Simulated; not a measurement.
Consider MgO (space group P6_3/mmc, No. 194; a cell from a computed database, its experimental status unchecked).

```xyz
4
Lattice="3.4939 0.0000 0.0000 -1.7470 3.0258 0.0000 0.0000 0.0000 4.1941" Properties=species:S:1:pos:R:3 pbc="T T T"
Mg     1.7470     1.0086     3.1455
Mg     0.0000     2.0172     1.0485
O      1.7470     1.0086     1.0485
O      0.0000     2.0172     3.1455
```

Level of theory: DFT with PBEsol, PAW potentials and a 420 eV plane-wave cutoff, without spin-orbit coupling.

Its conduction minimum is a single valley at Γ with mass 0.34 mₑ.

It is then changed as follows: 0.0443 electrons added to each cell, a density of 1.0×10^21 cm⁻³, with a uniform compensating background at fixed cell and a 300 K Fermi–Dirac width.

**Question.** Where would a parabolic band put the Fermi level, and where does the calculation put it?

**Answer.** k_F = (3π²n)^(1/3) = 0.309 Å⁻¹, so ħ²k_F²/2m = 1.1 eV above the band edge at zero temperature. The calculation gives 0.85 eV (to 0.05 eV), clearly below the parabolic estimate, because the conduction band rises more slowly than a parabola away from Γ.

Carriers are added with a uniform compensating background; total energy and stress of such cells depend on the potential's zero and are not compared; many-body gap narrowing is missing at this level. The levels and masses belong to the bands next to the band gap. Masses are band curvatures over ±0.01 Å⁻¹ around the edge. No phonon test of stability was made. This is not the structure that MgO has at room temperature and ambient pressure.
